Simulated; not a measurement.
Sensitivity of a calculation on KF (Cm, 2 atoms in the cell) to its settings

```
CELL_PARAMETERS angstrom
      0.00000     2.65442     2.65442
      2.65442     0.00000     2.65442
      2.65442     2.65442     0.00000
ATOMIC_POSITIONS crystal
  K  0.99430 0.00439 0.00069
  F  0.50570 0.49561 0.49931
```

Base run A: the program with PBE0, default PAW files made with PBE, self-consistent single point.

Its settings: basis.ecutwfc = 420 eV; kpoints.mp_grid.grid = 6 6 6; hamiltonian.xc = pbe0; hamiltonian.pseudopotentials = {kind: paw} (the program's default PAW files); scf.occupations.method = fermi_dirac; scf.occupations.width = 0.02 eV.

The starting cell comes from a database of computed structures (which also holds hypothetical and non-ambient phases and stackings), without a prior relaxation at this level. Its atoms were displaced at random from the sites of space group no. 225. The program's pressure includes its estimate of the finite-basis (Pulay) stress.

ΔF is the free energy per atom less that of run A. A dash stands where there is no value to compare (another energy zero or no entropy term, no result, no spin, no clean gap, or a mesh too coarse for one). Absolute energies have different zeros for different potentials, functionals, Hubbard and dispersion terms and are not compared across them.

Run A gave: pressure (GPa) 1.14; largest force (eV/Å) 0.066; gap on the mesh (eV) 9.068; k-points 112.

Runs:
- B: hamiltonian.xc: pbe0 → pbe [PBE]
- C: hamiltonian.xc: pbe0 → hse06 [HSE06]
- D: kpoints.mp_grid.grid: 6 6 6 → 4 4 4; kpoints.mp_grid.shift: default → 0.5 0.5 0.5
- E: scf.convergence.dr2_threshold: default (1e-07 eV) → 0.0001 eV
- F: scf.mixing.algorithm: default (the program chose MSR1) → anderson; scf.mixing.beta: default → 0.7
- G: scf.mixing.preconditioner: default (the program chose none) → kerker_dos
- H: scf.exx.singularity: default → gygi_baldereschi

Task: What does run D change against A?

Result: The free energy stays essentially unchanged (within 1 meV/atom), the pressure moves little (1.14 to 1.13 GPa), the largest force stays at 0.066 eV/Å and the gap on the mesh goes from 9.068 to 9.571 eV. The band gap itself hasn't changed: the shifted mesh leaves out Γ, where the conduction band has its minimum, so it overestimates the gap.

```tsv
run	ΔF (meV/atom)	pressure (GPa)	largest force (eV/Å)	gap on the mesh (eV)	k-points
A	0.00	1.14	0.066	9.068	112
B	–	2.13	0.067	6.287	112
C	–	1.20	0.066	8.293	112
D	0.00	1.13	0.066	9.571	32
E	0.00	1.13	0.066	9.068	112
F	0.00	1.13	0.066	9.068	112
G	0.00	1.14	0.066	9.069	112
H	–	1.11	0.066	9.073	112
```

Keys are those of the program.
